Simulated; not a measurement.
# A slab of composition WSe2 (6 atoms a cell, 9.6 Å from the lowest to the highest atom), a constructed model, named by its composition alone, at the in-plane lattice given

Computed with PBE with D3(BJ) dispersion (plane waves to 420 eV, PAW).

Set-up: 6 atoms; mesh 9x9x1; 0.025 eV smearing; dipole correction on; all atoms relaxed; symmetry of the start imposed; no spin, no spin-orbit, no U.

End structure:

```
CELL_PARAMETERS angstrom
      3.35954     0.00000     0.00000
     -1.67977     2.90944     0.00000
      0.00000     0.00000    27.50000
ATOMIC_POSITIONS crystal
  W  0.66667 0.33333 0.34787
  Se 0.33333 0.66667 0.28758
  Se 0.33333 0.66667 0.40803
  W  0.33333 0.66667 0.57772
  Se 0.00000 0.00000 0.51750
  Se 0.00000 0.00000 0.63798
```

```
Quantity                                                                           Value
-----------------------------------------------  ---------------------------------------
gap of the slab on its k-mesh                                                    0.99 eV
highest filled level below the top vacuum level                                  4.75 eV
energy released by relaxation                                                    0.11 eV
cost                                             about 2.2 core-minutes (a rough figure)
```
